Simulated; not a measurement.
Structures of equal composition on the (100) surface of germanium: 1 pair of surface atoms bonded, Ga on one of 2 atoms of the third shell, Cl on every dangling bond; 1 pair of surface atoms bonded, Ga on one of 2 atoms under the surface, Cl on every dangling bond. The slabs share one bottom face, and each structure is named by its start. These are constructed structures in small cells; real faces may alloy, dewet or reconstruct in larger ones, and not all known structures of the face are among them. Slabs of about 17 Å with all that they carry, Fermi-Dirac smearing of 0.025 eV. Bottom of the slabs: built like the top, H on every dangling bond, free. Relaxed from the named starts with such symmetry as they have, on meshes of like density; energies extrapolated to zero smearing; no spin-orbit coupling, no U. Spin-polarised runs, if any, are marked in brackets, and their order is one that fits the cell; the others ran without spin. Where a second, spin-polarised start was run, the lower counts.

Calculation: PBE (plane waves to 420 eV, PAW).

Question: Put the candidates in order of energy per 1x1 cell, lowest first, for PBE.

Answer: 1 pair of surface atoms bonded, Ga on one of 2 atoms of the third shell, Cl on every dangling bond (0.000 eV [spin start, no net moment], no gap over 0.04 eV on the mesh), 1 pair of surface atoms bonded, Ga on one of 2 atoms under the surface, Cl on every dangling bond (0.043 eV (like top atoms buckled by 0.3 Å) [spin start, no net moment], no gap over 0.04 eV on the mesh)
